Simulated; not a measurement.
Start from FeRh in the CsCl type structure (space group Pm-3m, No. 221; a = 2.965 Å; ferromagnetic; relaxed with 0.1 eV smearing). Axes: x, y, z lie along the cube axes.

All numbers come from PBEsol (PAW; 420 eV plane waves; no SOC).

A first run, uniaxial strain ε_xx = −2.30 %, gives secant values C11 ≈ 300 GPa and C12 ≈ 200 GPa from its stress. A second run applies isotropic strain −1.13 %.

Question: What does linear elasticity predict for the bulk modulus −ΔP/(ΔV/V₀) in the second run, and what does the run give?

Answer: Linear elasticity: (C11 + 2 C12)/3 = 230 GPa. The run gives 240 GPa; any difference comes from nonlinear terms at these strains and numerical noise.

The magnetic state is the one reached from the starting moments; the real material's order can differ, and small cells can't hold many antiferromagnetic ones. Whether these cells are dynamically stable was not tested.
